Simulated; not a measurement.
A (0001) superlattice of 6 layers of ZnSe and 6 of CdSe (both in the wurtzite type), in-plane lattice that of ZnSe strained by -1 %; the cell holds Zn6Se12Cd6 (ZnSe held in this type, which need not be the stable form). The layers are 20.1 Å (ZnSe) and 23.0 Å (CdSe) thick, and the averaged potential energy of an electron has a slope of +3.0 MV/cm × e in ZnSe.

Level of theory: PBE (plane waves to 420 eV, PAW). No spin–orbit coupling. Its k-point mesh 9×9×1, Fermi–Dirac width 0.01 eV.

Task: What slope does periodicity ask of CdSe, and what drop builds up across ZnSe?

Result: The potential must return over a period, so the slope in CdSe is −(+3.0) × 20.1 / 23.0 = -2.6 MV/cm × e if the steps at the two interfaces cancel; the supercell shows -2.6. The drop across ZnSe is 0.60 eV.
